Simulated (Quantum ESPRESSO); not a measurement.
**A self-consistent single point of Zr2InN (P6_3/mmc, 8 atoms in the cell) with Quantum ESPRESSO**

Method: PBEsol, GBRV 1.5 ultrasoft (PBESOL) pseudopotentials (plane waves; Quantum ESPRESSO).

Input:

```fortran
&control
 calculation = 'scf',
 prefix = 'pwscf',
 outdir = './tmp/',
 pseudo_dir = './',
 tprnfor = .true.,
 tstress = .true.,
/
&system
 ibrav = 4,
 celldm(1) = 6.2175953083,
 celldm(3) = 4.538063273390,
 nat = 8,
 ntyp = 3,
 ecutwfc = 40,
 ecutrho = 320,
 occupations = 'smearing',
 smearing = 'methfessel-paxton',
 degauss = 0.0036749,
/
&electrons
 conv_thr = 1.0e-11,
 mixing_beta = 0.4,
/
ATOMIC_SPECIES
Zr    91.2240  zr_pbesol_v1.uspp.F.UPF
In   114.8180  in_pbesol_v1.4.uspp.F.UPF
N     14.0070  n_pbesol_v1.2.uspp.F.UPF
ATOMIC_POSITIONS crystal
Zr    0.6666666667    0.3333333333    0.9161600000
Zr    0.3333333333    0.6666666667    0.0838400000
Zr    0.3333333333    0.6666666667    0.4161600000
Zr    0.6666666667    0.3333333333    0.5838400000
In    0.6666666667    0.3333333333    0.2500000000
In    0.3333333333    0.6666666667    0.7500000000
N     0.0000000000    0.0000000000    0.0000000000
N     0.0000000000    0.0000000000    0.5000000000
K_POINTS automatic
6 6 2  0 0 0
```

Log, with long lists cut:

```
     G-vector sticks info
     --------------------
     sticks:   dense  smooth     PW     G-vecs:    dense   smooth      PW
     Sum         847     433    127                91283    32345    5421

     bravais-lattice index     =            4
     lattice parameter (alat)  =       6.2176  a.u.
     unit-cell volume          =     944.6448 (a.u.)^3
     number of atoms/cell      =            8
     number of atomic types    =            3
     number of electrons       =        84.00
     number of Kohn-Sham states=           50
     kinetic-energy cutoff     =      40.0000  Ry
     charge density cutoff     =     320.0000  Ry
     scf convergence threshold =      1.0E-11
     mixing beta               =       0.4000
     number of iterations used =            8  plain     mixing
     Exchange-correlation= SLA  PW   PSX  PSC
                           (   1   4  10   8   0   0   0)

     crystal axes: (cart. coord. in units of alat)
               a(1) = (   1.000000   0.000000   0.000000 )
               a(2) = (  -0.500000   0.866025   0.000000 )
               a(3) = (   0.000000   0.000000   4.538063 )

     reciprocal axes: (cart. coord. in units 2 pi/alat)
               b(1) = (  1.000000  0.577350 -0.000000 )
               b(2) = (  0.000000  1.154701  0.000000 )
               b(3) = (  0.000000 -0.000000  0.220358 )

     ./zr_pbesol_v1.uspp.F.UPF
     Pseudo is Ultrasoft + core correction, Zval = 12.0
     Using radial grid of  887 points,  6 beta functions with:
     Q(r) pseudized with  6 coefficients,  rinner =    1.200   1.200   1.200
                                                       1.200   1.200

     ./in_pbesol_v1.4.uspp.F.UPF
     Pseudo is Ultrasoft + core correction, Zval = 13.0
     Using radial grid of  889 points,  6 beta functions with:
     Q(r) pseudized with  6 coefficients,  rinner =    1.400   1.400   1.400
                                                       1.400   1.400

     ./n_pbesol_v1.2.uspp.F.UPF
     Pseudo is Ultrasoft + core correction, Zval =  5.0
     Using radial grid of  729 points,  4 beta functions with:
     Q(r) pseudized with  8 coefficients,  rinner =    0.900   0.900   0.900

     atomic species   valence    mass     pseudopotential
     Zr               12.00    91.22400     Zr( 1.00)
     In               13.00   114.81800     In( 1.00)
     N                 5.00    14.00700     N ( 1.00)

     24 Sym. Ops., with inversion, found (12 have fractional translation)

   Cartesian axes

     site n.     atom                  positions (alat units)
         1        Zr     tau(   1) = (   0.5000000   0.2886751   4.1575920  )
         2        Zr     tau(   2) = (  -0.0000000   0.5773503   0.3804712  )
         3        Zr     tau(   3) = (  -0.0000000   0.5773503   1.8885604  )
         4        Zr     tau(   4) = (   0.5000000   0.2886751   2.6495029  )
         5        In     tau(   5) = (   0.5000000   0.2886751   1.1345158  )
         6        In     tau(   6) = (  -0.0000000   0.5773503   3.4035475  )
         7        N      tau(   7) = (   0.0000000   0.0000000   0.0000000  )
         8        N      tau(   8) = (   0.0000000   0.0000000   2.2690316  )

     number of k points=    14  Methfessel-Paxton smearing, width (Ry)=  0.0037
                       cart. coord. in units 2pi/alat
        k(    1) = (   0.0000000   0.0000000   0.0000000), wk =   0.0277778
        k(    2) = (   0.0000000   0.0000000  -0.1101792), wk =   0.0277778
        k(    3) = (   0.0000000   0.1924501   0.0000000), wk =   0.1666667
   [... 11 lines left out ...]

     Dense  grid:    91283 G-vectors     FFT dimensions: (  36,  36, 162)

     Smooth grid:    32345 G-vectors     FFT dimensions: (  25,  25, 120)

     Initial potential from superposition of free atoms

     starting charge      80.9921, renormalised to      84.0000

     negative rho (up, down):  2.555E-01 0.000E+00

     Self-consistent Calculation

     iteration #  1     ecut=    40.00 Ry     beta= 0.40
     Davidson diagonalization with overlap
     ethr =  1.00E-02,  avg # of iterations =  3.1

     negative rho (up, down):  2.513E-01 0.000E+00

     total energy              =    -697.87470758 Ry
     estimated scf accuracy    <      14.88080230 Ry

     iteration #  2     ecut=    40.00 Ry     beta= 0.40
     Davidson diagonalization with overlap
     ethr =  1.00E-02,  avg # of iterations =  4.0

     negative rho (up, down):  2.506E-01 0.000E+00

     total energy              =    -700.61806939 Ry
     estimated scf accuracy    <      22.91730783 Ry

     iteration #  3     ecut=    40.00 Ry     beta= 0.40
     Davidson diagonalization with overlap
     ethr =  1.00E-02,  avg # of iterations =  2.9

     negative rho (up, down):  2.510E-01 0.000E+00

     total energy              =    -703.74844356 Ry
     estimated scf accuracy    <       0.12803082 Ry

   [... 10 blocks of this kind left out ...]

     iteration # 14     ecut=    40.00 Ry     beta= 0.40
     Davidson diagonalization with overlap
     ethr =  1.49E-12,  avg # of iterations =  2.4

     negative rho (up, down):  2.524E-01 0.000E+00

     total energy              =    -703.79862993 Ry
     estimated scf accuracy    <          2.0E-11 Ry

     iteration # 15     ecut=    40.00 Ry     beta= 0.40
     Davidson diagonalization with overlap
     ethr =  1.00E-13,  avg # of iterations =  3.6

     negative rho (up, down):  2.524E-01 0.000E+00

     End of self-consistent calculation

          k = 0.0000 0.0000 0.0000 (  4053 PWs)   bands (ev):

   -34.4722 -34.4721 -34.3703 -34.3701 -13.0377 -13.0317 -12.3155 -12.3082
   -12.2401 -12.2401 -12.2400 -12.2400 -12.1644 -12.1644 -12.1644 -12.1644
    -0.5133  -0.4936   0.2453   0.2453   0.2454   0.2454   0.2626   0.2711
     0.4859   0.4859   0.4865   0.4865   6.1625   6.3445   8.0884   8.5780
     9.7696   9.7696   9.7794   9.7794  11.2961  12.3470  13.8912  14.5110
    14.9753  14.9753  14.9893  14.9893  16.2033  16.2716  16.4931  16.4931
    16.6382  16.8372

          k = 0.0000 0.0000-0.1102 (  4052 PWs)   bands (ev):

   -34.4722 -34.4722 -34.3702 -34.3702 -13.0347 -13.0347 -12.3118 -12.3118
   -12.2400 -12.2400 -12.2400 -12.2400 -12.1644 -12.1644 -12.1644 -12.1644
    -0.5035  -0.5035   0.2454   0.2454   0.2454   0.2454   0.2668   0.2668
     0.4862   0.4862   0.4862   0.4862   6.2468   6.2468   8.3237   8.3237
     9.7745   9.7745   9.7745   9.7745  11.7649  11.7649  14.2835  14.2835
    14.9825  14.9825  14.9825  14.9825  16.2249  16.2249  16.5615  16.5615
    16.5615  16.5615

   [... 12 blocks of this kind left out ...]

     the Fermi energy is    14.5255 ev

!    total energy              =    -703.79862993 Ry
     estimated scf accuracy    <          9.2E-12 Ry
     smearing contrib. (-TS)   =      -0.00005316 Ry
     internal energy E=F+TS    =    -703.79857677 Ry

     The total energy is F=E-TS. E is the sum of the following terms:
     one-electron contribution =    -130.16847844 Ry
     hartree contribution      =     118.38570203 Ry
     xc contribution           =    -156.45601061 Ry
     ewald contribution        =    -535.55978975 Ry

     convergence has been achieved in  15 iterations

     negative rho (up, down):  2.524E-01 0.000E+00

     Forces acting on atoms (cartesian axes, Ry/au):

     atom    1 type  1   force =     0.00000000    0.00000000    0.01281692
     atom    2 type  1   force =    -0.00000000   -0.00000000   -0.01281692
     atom    3 type  1   force =     0.00000000   -0.00000000    0.01281692
     atom    4 type  1   force =    -0.00000000    0.00000000   -0.01281692
     atom    5 type  2   force =    -0.00000000   -0.00000000   -0.00000000
     atom    6 type  2   force =     0.00000000    0.00000000    0.00000000
     atom    7 type  3   force =     0.00000000    0.00000000   -0.00000000
     atom    8 type  3   force =    -0.00000000   -0.00000000   -0.00000000

     Total force =     0.025634     Total SCF correction =     0.000017

     negative rho (up, down):  2.524E-01 0.000E+00
          total   stress  (Ry/bohr**3)                   (kbar)     P=      -47.03
  -0.00032141  -0.00000000   0.00000000          -47.28       -0.00        0.00
  -0.00000000  -0.00032141   0.00000000           -0.00      -47.28        0.00
   0.00000000   0.00000000  -0.00031637            0.00        0.00      -46.54

   JOB DONE.
```

The run converged in 15 iterations.

The starting cell comes from a database of computed structures (which also holds hypothetical and non-ambient phases and stackings), without a prior relaxation at this level. With a pressure of about -5 GPa the cell is away from its equilibrium volume at this level.

Cost on one core of a shared machine: roughly 2 min.
